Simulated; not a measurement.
Start from GaS in the beta-GaS type structure (space group P6_3/mmc, No. 194; a = 3.534 Å, c = 15.041 Å; layered, stacked along the Cartesian z axis). Axes: x lies along a and z along c of the hexagonal cell.

Structures relaxed with DFT with PBEsol-D3(BJ), PAW potentials and a 420 eV plane-wave cutoff, no spin-orbit coupling, earlier PAW set.

Base:

Simulated powder pattern, Co Kα, λ = 1.79026 Å (kinematic, ideal powder, no thermal factors, no anomalous dispersion; the 10 strongest lines at most, above 2 %, up to 2θ = 90°):

```csv
2θ (°),I/Imax (%),hkl
13.67,69,(002)
27.54,68,(004)
34.01,100,(100)
34.73,99,(101)
40.07,43,(103)
44.31,27,(104)
49.32,74,(105)
60.86,72,(110)
61.19,90,(107)
68.07,29,(114)
```

After one change:

Simulated powder pattern, Co Kα, λ = 1.79026 Å (kinematic, ideal powder, no thermal factors, no anomalous dispersion; the 10 strongest lines at most, above 2 %, up to 2θ = 90°):

```csv
2θ (°),I/Imax (%)
13.58,100
27.35,94
33.68,46
34.39,44
35.02,89
35.71,92
49.89,68
60.67,44
61.10,67
61.54,83
```

Q: Name the change that was made.
A) isotropic strain −5.10 %
B) uniaxial stress, 5 GPa compression along x
C) isotropic strain −2.72 %
D) isotropic strain −0.65 %

A: B, uniaxial stress, 5 GPa compression along x. Its volume per atom is 19.85 Å³ against 20.34 Å³, and its space group is Cmcm (No. 63).

Beyond what the load breaks, stability against distortions was not tested.
